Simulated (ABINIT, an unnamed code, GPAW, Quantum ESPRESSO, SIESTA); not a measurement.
Code comparison for NiO2 (P-3m1, 3 atoms in the cell)

Self-consistent single point.

```xyz
3
Lattice="2.7299 0.0000 0.0000 -1.3650 2.3642 0.0000 0.0000 0.0000 4.5047" Properties=species:S:1:pos:R:3 pbc="T T T"
Ni     0.0000     0.0000     2.2523
O      1.3650     0.7881     3.1805
O      0.0000     1.5761     1.3242
```

Shared settings, as the unnamed code writes them: kpoints.mp_grid.grid = 1 1 1; scf.occupations.method = fixed. Potentials and cutoffs stand in the table.

```
code                                                                                                                                 model  pressure (GPa)  largest force (eV/Å)       cutoff
----------------  ------------------------------------------------------------------------------------------------------------------------  --------------  --------------------  -----------
Quantum ESPRESSO                                                                       LDA (PZ), GBRV 1.5 ultrasoft (LDA) pseudopotentials            7.50                 1.959        50 Ry
unnamed                                                                                                LDA (PW92), PAW files made with PBE            6.35                 2.004      default
SIESTA            LDA PW92, numerical atomic orbitals DZP, PseudoDojo LDA standard norm-conserving potentials (rewritten from UPF to PSML)            8.45                 1.200  grid 300 Ry
ABINIT                                                                                                  LDA (PW92), PAW (JTH v2.0 LDA PAW)            1.57                 1.991        60 Ry
GPAW                                                                         LDA (Perdew-Wang 92), GPAW PAW datasets LDA (gpaw-data 1.0.1)               –                 1.884       950 eV
```

A dash marks a value that a program does not give, or that is left out as unsure.

The spread over the programs that give each value: pressure within 6.88 GPa; largest force within 0.804 eV/Å.

SIESTA uses small atom-centred bases, whose incompleteness enters pressures, forces and empty levels differently from a plane-wave cutoff. The unnamed code's pressure is given at a fixed set of plane waves, as the other plane-wave codes print theirs; with its correction for the finite basis it is 6.99 GPa (the shift of 0.64 GPa shows how far the cutoff is from converged). The pressure of GPAW is left out: its cutoff lies under the one at which its stress was checked. The same LDA comes in different parametrisations, which differ slightly. In the force vectors, SIESTA (by 0.776) and GPAW (by 0.092) lie more than 0.08 eV/Å from the median of the plane-wave programs.

On the base mesh (11 11 6) the same programs gave: the unnamed code pressure 3.28 GPa, gap on the mesh 0.895 eV; Quantum ESPRESSO pressure 5.36 GPa, gap on the mesh 0.953 eV; ABINIT pressure -0.19 GPa; SIESTA pressure 5.64 GPa.

The table's values come from the Γ point alone and are far from converged: on the base mesh the unnamed code's largest force is only 0.17 eV/Å, against 2.004 eV/Å here. The table compares the programs at equal settings and doesn't give the material's true forces or pressure.

The starting cell comes from a database of computed structures (which also holds hypothetical and non-ambient phases and stackings), without a prior relaxation at this level. Its lattice was rescaled by a random factor within 2.5 % of one.

Left out of this page: CP2K (on another mesh); FLEUR (not drawn, or without a comparable value).

Keys are those of the unnamed code.
